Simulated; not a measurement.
**Point defect Co on the Ti site (Co_Ti) in rock-salt TiN**

The numbers are results of PBE, PAW (plane waves to 420 eV), not measurements. Cell: 64 sites, 2×2×2; final energies on a 4×4×4 shifted mesh. The relaxation kept the symmetry of the starting site. Site at the start: the Ti site. These values are not converged in cell size to better than tenths of an eV.  Spin–orbit coupling is left out, and no Hubbard U is applied to the open shells. Each state is the lowest found from its start.

Formation energies E_f are those of the neutral cell. Chemical conditions: Ti-rich (Δμ(Ti) = 0.00 eV, Δμ(Co) = -0.81 eV, bounded by TiCo (Pm-3m); only phases computed here count, gases as isolated molecules at 0 K). Reference phases: Co: hcp Co, ferromagnetic, Ti: hcp Ti.

| charge | moment (μB) | largest move off a lattice site (Å) | E_f, Ti-rich (eV) | above the lowest spin state (eV) |
|---|---|---|---|---|
| 0 | 2.7 | 0.03 | 5.13 | 0.00 |
| 0 | 2.7 | 0.03 | 5.13 | 0.00 |

TiN is a metal, so the moment need not be a whole number and the defect has no charge-transition levels. Both rows are the same state, reached from starting moments of 3 and 1 μB.

Starting moments that weren't kept: charge 0 began with 1 μB and ended with 2.7.

All states together cost very roughly 25 core-minutes.
